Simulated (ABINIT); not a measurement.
# Several settings converged on a (001) slab of Hf (cut from a parent of space group no. 194; 2 atoms in the cell)

```yaml
crystal:
  lattice:
    - [3.20595, 0.00000, 0.00000]
    - [-1.60298, 2.77643, 0.00000]
    - [0.00000, 0.00000, 16.53760]
  atoms:
    - { symbol: Hf, position: [0.66667, 0.33333, 0.42328] }
    - { symbol: Hf, position: [0.33333, 0.66667, 0.57672] }
```

Base method: PBE, norm-conserving pseudopotentials (PseudoDojo nc-sr-05 PBE standard) (plane waves; ABINIT).

Base settings: pseudos = [Hf.upf]; ecut = 789 eV; ixc = 11; occopt = 3; tsmear = 0.1 eV; ngkpt = 6 6 1; nshiftk = 1; shiftk = 0 0 0; potentials = PseudoDojo nc-sr-05 PBE standard; nband = 17.

The count of work is k-points × plane waves × bands × iterations; it is no time. Core times come from one kind of shared machine, to one figure; runs under 30 s give none.

**The vacuum**

The mesh stays at the base's, so the ladder's end is converged at best in this setting alone.

Only quantities that move along the ladder and can be compared are tabulated.

| vacuum between outermost atoms (Å) | free energy less the last step's (meV/atom) | largest difference of a force vector from the last step's (eV/Å) | count of work / last |
|---|---|---|---|
| 3.0 | -870.75 | 1.815 | 0.081 |
| 5.0 | -84.21 | 0.575 | 0.12 |
| 7.0 | 4.39 | 0.034 | 0.21 |
| 14.0 | 0.00 | 0.000 | 1.0 |

Smallest vacuum between outermost atoms (Å) that holds the forces within 0.02 eV/Å: not settled: the last two steps still differ by 0.034 eV/Å, over half the tolerance, so the ladder does not show it.

Smallest vacuum between outermost atoms (Å) that holds the free energy within 5 meV/atom: not settled: the last two steps still differ by 4.4 meV/atom, over half the tolerance, so the ladder does not show it.

**The k-point mesh**

Only quantities that move along the ladder and can be compared are tabulated.

```csv
ngkpt,free energy less the last step's (meV/atom),largest difference of a force vector from the last step's (eV/Å),count of work / last,core time / last (rough)
2 2 1,-579.96,2.872,0.022,–
4 4 1,-23.27,0.259,0.13,0.05
6 6 1,16.21,0.051,0.27,0.2
7 7 1,4.23,0.058,0.28,0.3
16 16 1,0.00,0.000,1.0,1
```

Coarsest ngkpt that holds the free energy within 5 meV/atom: not settled: the last two steps still differ by 4.2 meV/atom, over half the tolerance, so the ladder does not show it.

Coarsest ngkpt that holds the forces within 0.02 eV/Å: not settled: the last two steps still differ by 0.058 eV/Å, over half the tolerance, so the ladder does not show it.

**The plane-wave cutoff**

The mesh stays at the base's, so the ladder's end is converged at best in this setting alone.

Only quantities that move along the ladder and can be compared are tabulated.

| ecut | free energy less the last step's (meV/atom) | largest difference of a force vector from the last step's (eV/Å) | count of work / last | core time / last (rough) |
|---|---|---|---|---|
| 381 eV | 1397.15 | 0.021 | 0.15 | 0.2 |
| 544 eV | 132.29 | 0.006 | 0.20 | 0.1 |
| 789 eV | 1.10 | 0.000 | 0.42 | 0.3 |
| 1578 eV | 0.00 | 0.000 | 1.0 | 1 |

Coarsest ecut that holds the free energy within 5 meV/atom of the last step, with all finer ones: 789 eV, at 0.42 of the last step's count of work and about 0.3 of the last step's time; the step before is off by 130 meV/atom.

Coarsest ecut that holds the forces within 0.01 eV/Å of the last step, with all finer ones: 544 eV, at 0.20 of the last step's count of work and about 0.1 of the last step's time; the step before is off by 0.021 eV/Å.

On the base run: the starting cell has typed, rounded lattice constants, without a prior relaxation at this level. The slab is cut from that crystal, and its faces are unrelaxed. Its lattice was rescaled by up to half a per cent. In the base run, forces exceed 1 eV/Å.

Left out of this page: 1 run of the series failed or unconverged.
